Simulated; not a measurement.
Starting structure for I on the 1x1 (0001) surface of hexagonal WC (cut with top plane W), one in a 2x2 cell, started at the site 'over C at depth 1.4 Å'.

Host crystal: hexagonal WC, a metal or without a clear band gap (PBE).

```xyz
29
Lattice="5.8441 0.0000 0.0000 -2.9221 5.0611 0.0000 0.0000 0.0000 28.0000" Properties=species:S:1:pos:R:3 pbc="T T T"
W      0.0000     0.0000     9.7753
W     -1.4610     2.5306     9.7753
W      2.9221     0.0000     9.7753
W      1.4610     2.5306     9.7753
C      1.4610     0.8435    11.1335
C      0.0000     3.3741    11.1335
C      4.3831     0.8435    11.1335
C      2.9221     3.3741    11.1335
W      0.0000     0.0000    12.5749
W     -1.4610     2.5306    12.5749
W      2.9221     0.0000    12.5749
W      1.4610     2.5306    12.5749
C      1.4610     0.8435    14.0000
C      0.0000     3.3741    14.0000
C      4.3831     0.8435    14.0000
C      2.9221     3.3741    14.0000
W      0.0000     0.0000    15.4251
W     -1.4610     2.5306    15.4251
W      2.9221     0.0000    15.4251
W      1.4610     2.5306    15.4251
C      1.4610     0.8435    16.8665
C      0.0000     3.3741    16.8665
C      4.3831     0.8435    16.8665
C      2.9221     3.3741    16.8665
W      0.0000     0.0000    18.2247
W     -1.4610     2.5306    18.2247
W      2.9221     0.0000    18.2247
W      1.4610     2.5306    18.2247
I      1.4610     0.8435    20.8247
```

The numbers are results of PBE (plane waves to 420 eV, PAW), not measurements.

Model: 29-atom slab, 8.4 Å thick at the start under the adsorbate (thin: gaps and levels are the slab's own), 6x6x1 mesh, Fermi-Dirac 0.1 eV, dipole correction, 12 atoms held, the rest relaxed; held to the start's symmetry, so lower structures may exist; no spin, no spin-orbit, no U, no dispersion correction. Held atoms (counted from 1): 1, 2, 3, 4, 5, 6, 7, 8, 9, 10, 11, 12.

Task: Which atoms move most when this structure relaxes, how far, and what energy is gained?

Result: the energy falls by 0.38 eV. At the end it is bonded to 3 W. In PBE it is, or lies within 0.03 eV of, the lowest of the starts that converged. Moves over a fifth of the largest (Å, atoms counted from 1):

```
atom    Δx    Δy     Δz
----  ----  ----  -----
I29   0.00  0.00  -0.39
```

Path of the relaxation:

```tsv
step	E − E_final (eV)	largest force component (eV/Å)
1	0.377	1.477
2	0.100	0.868
3	0.013	0.321
4	0.002	0.110
6	0.002	0.111
8	0.000	0.019
```
